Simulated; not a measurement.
**(ScN)1/(TiN)1 rock salt (001) superlattice on ScN**

A (001) superlattice of 1 layers of ScN and 1 of TiN (both in the rock salt type), in-plane lattice that of ScN; the cell holds Sc1N2Ti1.

All values below come from PBE (plane waves to 420 eV, PAW). Scalar-relativistic, without spin–orbit coupling; the runs are not spin-polarised. Its k-point mesh 12×12×9, Fermi–Dirac width 0.05 eV.

```
Property                  Result
-----------------------  -------
period                    4.30 Å
in-plane lattice vector  3.190 Å
```

```
CELL_PARAMETERS angstrom
      3.19008     0.00000     0.00000
      0.00000     3.19008     0.00000
      0.00000     0.00000     4.30274
ATOMIC_POSITIONS crystal
  Sc 0.00000 0.00000 0.00000
  N  0.50000 0.50000 0.00000
  Ti 0.50000 0.50000 0.50000
  N  0.00000 0.00000 0.50000
```
